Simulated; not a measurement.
## Effective masses and thermopower of HfS2 (P-3m1)

```yaml
crystal:
  lattice:
    - [3.54750, 0.00000, 0.00000]
    - [-1.77375, 3.07223, 0.00000]
    - [0.00000, 0.00000, 5.57597]
  atoms:
    - { symbol: Hf, position: [0.00000, 0.00000, 0.00000] }
    - { symbol: S, position: [0.66667, 0.33333, 0.73804] }
    - { symbol: S, position: [0.33333, 0.66667, 0.26196] }
```

The numbers are results of PBEsol+D3BJ with spin-orbit coupling, rigid bands (plane waves, PAW), not measurements. How the cell was made: cell and atoms relaxed with PBEsol+d3bj.

```
Quantity                                                                                                                                                           Value
---------------------------------------------------------------------------------------------------------------------------------------  -------------------------------
band gap                                                                                                                                                         0.44 eV
electron conductivity mass (300 K, dilute)                                                                                               0.40 (x), 0.40 (y), 1.31 (z) mₑ
hole conductivity mass (300 K, dilute)                                                                                                   1.70 (x), 1.70 (y), 0.21 (z) mₑ
effective density of states N_c (300 K)                                                                                                                      5.3e19 cm⁻³
effective density of states N_v (300 K)                                                                                                                      2.2e19 cm⁻³
density-of-states mass, electrons                                                                                                                                1.64 mₑ
density-of-states mass, holes                                                                                                                                    0.92 mₑ
Seebeck coefficient, n-type 1e19 cm⁻³, 300 K                                                                                                                   -355 μV/K
Seebeck coefficient, p-type 1e19 cm⁻³, 300 K                                                                                                                    286 μV/K
best p-type power factor at 300 K for τ = 10 fs (best axis; densities from 1e16 to 1e21 cm⁻³ tried, whether or not they can be reached)     12.5 μW/(cm·K²) at 3e19 cm⁻³
```

Rigid bands; masses and Seebeck coefficients take one relaxation time τ for all states and one kind of carrier; polarons and phonon drag are left out. Geometry: cell and atoms relaxed with PBEsol+D3(BJ).

Computed structure with no diffraction record at hand here (it may be known, metastable or hypothetical): HfS2 (P-3m1). PBEsol with a dispersion correction tends to overbind, so the cell can be several per cent short, in bad cases over ten, which usually narrows a gap: HfS2 (P-3m1).
